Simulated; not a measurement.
## Unnamed-code run on Sr₂CdAu₃ (Cm, 6 atoms in the cell): self-consistent single point

Method of the run: LDA (PW92), PAW files made with PBE (plane waves; the unnamed code).

This input was run:

Unnamed-code input:
```yaml
# Sr2CdAu3
crystal:
  lattice:
    - [5.606941, -2.437177, 0.000000]
    - [5.606941, 2.437177, 0.000000]
    - [-5.120010, 0.000000, 5.720549]
  atoms:
    - { symbol: Sr, position: [0.544450, 0.544450, 0.800420] }
    - { symbol: Sr, position: [0.454260, 0.454260, 0.204990] }
    - { symbol: Cd, position: [0.165900, 0.165900, 0.601560] }
    - { symbol: Au, position: [0.841830, 0.841830, 0.390840] }
    - { symbol: Au, position: [0.832580, 0.832580, 0.792220] }
    - { symbol: Au, position: [0.160990, 0.160990, 0.209960] }
kpoints:
  mp_grid:
    grid: [4, 4, 3]
hamiltonian:
  xc: lda
  pseudopotentials:
    paw: { folder: ./paw }
    kind: paw
scf:
  occupations:
    method: gaussian
    width: 0.05
output:
  forces: true
  eigenvalues: true
  stress: true
```

Log, with long lists cut:

```
WARN basis.ecutwfc = 420 eV, the default
WARN dft: RAYON_NUM_THREADS=1 ignored (pool sized by the plan → 1); use --threads N
Pseudopotentials: kind: paw
Pseudopotential: Sr, paw, valence charge 10
Pseudopotential: Cd, paw, valence charge 20
Pseudopotential: Au, paw, valence charge 19
Crystal: 6 atoms, lattice volume = 156.344 Å³
Basis set: ecut = 420 eV, 3055 PW (Γ)
Bands: 59, of which v1, the nominal top of the filled ones, is band 49 counted from 1 (48 counted from 0)
Symmetry: 2 space group operations
Space group: Cm (ITA 8), of the structure as read, at distance tolerance 5.4e-5 Å
k-points: 17 of 48 (time reversal used)
PAW frozen core: Sr, regenerated for the run's functional, and the local potential with it
PAW frozen core: Cd, regenerated for the run's functional, and the local potential with it
PAW frozen core: Au, regenerated for the run's functional, and the local potential with it
Initial density: superposition of atomic densities (chi_scale 0.1, normalization cell, long waves kept (reshape's long-wave potential 0.01 eV rms))
Initial wavefunctions: pseudopotential atomic-orbital guess
Eigensolver: davidson
Functional: x = slater, c = lda
SCF iter   1: F=—  HF=-53636.327467 eV  |F-HF|=—  |Δ(HF+E_count)|=         —  Δρ=2.59e-1  dr2=2.46e2  ethr=3.10e-3  ⟨swp⟩=11.1  Hψ=5109  notcnv=0  defer=2
all-band conjugate gradients solve this SCF's bands
preconditioner: auto → Kerker (q_TF=auto, 2.520 Å⁻¹)
SCF iter   2: F=—  HF=-53616.540842 eV  |F-HF|=—  |Δ(HF+E_count)|=    1.98e1  Δρ=1.06e-1  dr2=4.42e1  ethr=3.10e-3  ⟨swp⟩=3.5  Hψ=2074  notcnv=0  defer=78
SCF iter   3: F=—  HF=-53611.025911 eV  |F-HF|=—  |Δ(HF+E_count)|=    5.51e0  Δρ=3.81e-2  dr2=7.33e0  ethr=3.10e-3  ⟨swp⟩=3.4  Hψ=1683  notcnv=0  defer=83
SCF iter   4: F=—  HF=-53609.733853 eV  |F-HF|=—  |Δ(HF+E_count)|=    1.29e0  Δρ=1.45e-2  dr2=1.19e0  ethr=3.10e-3  ⟨swp⟩=3.3  Hψ=1520  notcnv=0  defer=84
SCF iter   5: F=—  HF=-53609.465950 eV  |F-HF|=—  |Δ(HF+E_count)|=   2.68e-1  Δρ=5.83e-3  dr2=1.78e-1  ethr=1.23e-3  ⟨swp⟩=2.9  Hψ=1267  notcnv=0  defer=84
SCF iter   6: F=—  HF=-53609.428171 eV  |F-HF|=—  |Δ(HF+E_count)|=   3.78e-2  Δρ=2.55e-3  dr2=3.26e-2  ethr=1.83e-4  ⟨swp⟩=3.2  Hψ=1313  notcnv=0  defer=83
SCF iter   7: F=—  HF=-53609.420699 eV  |F-HF|=—  |Δ(HF+E_count)|=   7.47e-3  Δρ=9.90e-4  dr2=3.22e-3  ethr=3.37e-5  ⟨swp⟩=2.1  Hψ=1358  notcnv=0  defer=83
SCF iter   8: F=—  HF=-53609.419895 eV  |F-HF|=—  |Δ(HF+E_count)|=   8.04e-4  Δρ=3.93e-4  dr2=6.48e-4  ethr=3.32e-6  ⟨swp⟩=2.0  Hψ=1702  notcnv=0  defer=83
SCF iter   9: F=—  HF=-53609.419718 eV  |F-HF|=—  |Δ(HF+E_count)|=   1.77e-4  Δρ=9.89e-5  dr2=4.15e-5  ethr=6.68e-7  ⟨swp⟩=2.0  Hψ=1250  notcnv=0  defer=83
SCF iter  10: F=—  HF=-53609.419545 eV  |F-HF|=—  |Δ(HF+E_count)|=   1.73e-4  Δρ=2.24e-5  dr2=1.84e-6  ethr=4.28e-8  ⟨swp⟩=2.0  Hψ=1281  notcnv=0  defer=83
SCF iter  11: F=—  HF=-53609.419544 eV  |F-HF|=—  |Δ(HF+E_count)|=   1.44e-7  Δρ=9.48e-6  dr2=2.46e-7  ethr=1.90e-9  ⟨swp⟩=2.3  Hψ=1430  notcnv=0  defer=83
SCF iter  12: F=-53609.419544 eV  HF=-53609.419544 eV  |F-HF|=1.34e-8  |Δ(HF+E_count)|=   4.35e-8  Δρ=2.73e-6  dr2=2.38e-8  ethr=1.03e-10  ⟨swp⟩=15.2  Hψ=5493  notcnv=0
SCF 1 converged in 12 iterations: F = -53609.419544 eV  dr2 = 2.38e-8
SCF converged after 12 iterations
Free energy (F): -53609.419544 eV
Harris-Foulkes:  -53609.419544 eV  (|F-HF|=1.34e-8)
Internal energy: -53609.413604 eV  (E = F + TS)
E sigma→0 (E₀):  -53609.416574 eV
Entropy (-TS):   -0.005941 eV (-0.990 meV/atom)
Fermi energy:    12.009795 eV
--- Per-component energies (eV) ---
  E_band       = -1680.490020
  E_kinetic    = 2639.792602
  E_local      = -12881.193387  (includes V_loc(G=0)·N_el)
  E_nonlocal   = 912.036939
  E_hartree    = 5395.751776
  E_xc         = -1144.747159
  E_vxc        = -1290.449128  (∫ρ·V_xc dr)
  E_paw        = -37489.669763  (= ΣΔE_a)
  E_vpaw       = -1852.190775  (= ΣTr[D̂ρ^β])
  E_aug_tail   = 0.004745  (compensation charges beyond the density's cutoff)
  E_ewald      = -11044.312433
  E_core_change = 2.923077  (= ΣΔE_core)
  E_smearing   = -0.005941  (= −TS)
  E_closure    = -0.000000  (closes the sum)
  Σ components = -53609.419544   (vs F -53609.419544, Δ=0.00e0)
--- Forces (eV/Å), atoms counted from 1 ---
  atom   1  Sr    -0.05745771     0.00000000    -0.05540606
  atom   2  Sr     0.06230716     0.00000000     0.09369486
  atom   3  Cd    -0.02217977     0.00000000    -0.07888179
  atom   4  Au    -0.02155593     0.00000000     0.00718134
  atom   5  Au     0.03552047     0.00000000    -0.01971036
  atom   6  Au     0.00338221     0.00000000     0.05318877
  max |Σ_I F_I| component: 6.68e-5 eV/Å
--- Stress (GPa, compression-positive) ---
       -4.605404       0.000000      -0.942131
        0.000000      -6.845101       0.000000
       -0.942131       0.000000      -5.413393
  P = ⅓ Tr σ = -5.6213 GPa (-56.213 kbar)
  The stress holds the Pulay correction. Without it, at fixed plane waves, as pw.x and ABINIT print it: P = -5.6387 GPa
--- Band table (eV; the first three rows and the last of 17) ---
  k-point 0: bands = ["-93.9048", "-93.8025", "-93.7113", "-90.6168", "-51.7592", "-51.7325", "-51.7261", "-45.1571", "-45.1248", "-45.0673", "-45.0261", "-45.0254", "-44.9942", "-44.9492", "-44.9040", "-44.8878", "-23.5908", "-23.5677", "-5.7954", [...]
  k-point 1: bands = ["-93.9048", "-93.8025", "-93.7113", "-90.6168", "-51.7592", "-51.7325", "-51.7261", "-45.1571", "-45.1247", "-45.0673", "-45.0261", "-45.0253", "-44.9944", "-44.9492", "-44.9041", "-44.8877", "-23.5862", "-23.5720", "-5.7458", [...]
  k-point 2: bands = ["-93.9048", "-93.8024", "-93.7113", "-90.6168", "-51.7592", "-51.7324", "-51.7261", "-45.1572", "-45.1248", "-45.0674", "-45.0264", "-45.0234", "-44.9966", "-44.9451", "-44.9073", "-44.8878", "-23.5887", "-23.5687", "-5.7990", [...]
  k-point 16: bands = ["-93.9048", "-93.8025", "-93.7113", "-90.6168", "-51.7592", "-51.7325", "-51.7261", "-45.1571", "-45.1248", "-45.0673", "-45.0261", "-45.0253", "-44.9943", "-44.9492", "-44.9040", "-44.8878", "-23.5821", "-23.5758", "-5.7680", [...]
```

The run converged in 12 iterations.

The starting cell comes from a database of computed structures (which also holds hypothetical and non-ambient phases and stackings), without a prior relaxation at this level. Its lattice was rescaled by a random factor within 2.5 % of one. Spin-orbit coupling is off. With a pressure of about -6 GPa the cell is away from its equilibrium volume at this level. The unnamed code's pressure includes its estimate of the finite-basis (Pulay) stress.
